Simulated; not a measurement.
**A computed series for KBr: response to strain**

Base system: KBr in the rock salt structure (space group Fm-3m, No. 225; a = 6.705 Å). Axes: x, y, z lie along the cube axes.

Strains are applied to the cell and any free atomic positions relax; under biaxial strain the out-of-plane vector relaxes too.

Calculations: PBE/PAW, no spin-orbit coupling.

Notes on the quantities. energy relative to the base: free energy F.

| biaxial strain, plane normal [001], relaxed out of plane (%) | energy relative to the base (meV/atom) |
|---|---|
| -3 | 8.2 |
| -2.5 | 5.5 |
| -2 | 3.5 |
| -1.5 | ? |
| -1 | 0.8 |
| -0.5 | 0.2 |
| 0 | 0.0 |

Question: Fit ΔE = Aε² + Bε³ (ε in %) to the rows shown and predict the withheld row.

Answer: Least squares on the printed values gives A = 0.773 and B = -0.045 meV/atom (largest residual 0.0 meV/atom); this predicts 1.9 meV/atom, and the run gives 1.9 meV/atom, in agreement.

Whether these cells are dynamically stable was not tested.
